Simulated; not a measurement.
# CF2 on the 1x1 (111) surface of fcc Ag, one in a 2x2 cell, started at the site 'bridge Ag-Ag (span 2.9 Å)'

The numbers are results of PBE (plane waves to 420 eV, PAW), not measurements.

Slab: 19 atoms, 7.1 Å thick at the start under the adsorbate (thin: gaps and levels are the slab's own); k 6x6x1, smearing 0.1 eV, dipole-corrected; 8 atoms held, the rest relaxed; the start had no symmetry, so CF2 was free to turn, though lower structures may exist; no spin, no spin-orbit, no U, no dispersion correction. At the end it is bonded to 2 Ag. In PBE it is, or lies within 0.03 eV of, the lowest of the starts that converged.

```json
{
 "adsorption energy against CF4(g) − F2(g)": "6.91 eV",
 "work_function_of_the_top_face": "4.87 eV",
 "change_of_the_work_function": "0.43 eV",
 "change_of_the_step_from_the_bottom_to_the_top_vacuum_level_against_the_clean_slab": "0.43 eV",
 "energy_released_by_relaxation": "0.31 eV",
 "height of the binding atom over the mean of the host atoms within 0.3 Å of the top one": "1.831 Å",
 "nearest_host_atoms_of_the_binding_atom": "Ag at 2.26 Å, Ag at 2.26 Å, Ag at 3.23 Å",
 "largest_move_of_a_host_atom": "0.14 Å",
 "cost": "roughly 40 core-minutes"
}
```

A negative adsorption energy means that the adsorbate is more stable on the surface than in its reference.
